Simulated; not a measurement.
Base system: La2O3 (space group P-3m1, No. 164; a = 3.9352 Å, c = 6.1257 Å).

All numbers come from plane-wave PAW DFT at the r2SCAN level (unnamed code 500 eV), without spin-orbit coupling, earlier PAW set.

One change was made to it. Results:

```tsv
quantity	base	after
electron mass (principal values)	1.3 mₑ (at K)	1.2 mₑ (at K)
smallest direct gap	4.35 eV	4.33 eV
band gap	4.23 eV	4.21 eV
c/a ratio	1.557	1.501
```

Task: Name the change that was made.
A. pressure 9 GPa
B. pressure −2 GPa
C. pressure 2.1 GPa

Result: A, pressure 9 GPa. For comparison, the electron mass in the other runs: pressure 2.1 GPa gives 1.3 mₑ (at K); pressure −2 GPa gives 1.3 mₑ (at K).

Load acts through the strain it causes; cell and atoms are relaxed under it. Masses are band curvatures over ±0.01 Å⁻¹ around the edge. One number stands for values within 4 % of each other. Whether these cells are dynamically stable was not tested. No other phases were tried under pressure.
